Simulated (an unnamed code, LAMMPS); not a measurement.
**Σ25 (001) twist, annealed from start 1, in Al (fcc)**

Cell 14.29 × 14.29 × 32.26 Å, Al396, 396 atoms. Prepared with LAMMPS with Mendelev's EAM (Al_mm.eam.fs): 40 ps at 600 K, cooling over 40 ps and minimisation with the cell free along the normal, at the potential's lattice parameter; then scaled to the PBE one. 

Calculation: PBE, support functions at accuracy medium on the grid of 420 eV (PAW; the unnamed code).

Basis: localised support functions (accuracy medium) on a full density matrix. k-points: zone centre alone; occupations: Fermi-Dirac, 0.10 eV; spin polarisation not allowed. No spin-orbit coupling.

```json
{
  "coordination (neighbours within 3.418 Å)": "2.0 % 10-fold, 7.1 % 11-fold, 90.9 % 12-fold",
  "Al-Al bonds, mean ± spread": "2.858 ± 0.021 Å",
  "pressure": "0.04 GPa",
  "cost_of_the_final_run": "about 50 core-minutes (a rough figure), 11 SCF iterations, 8 GiB"
}
```
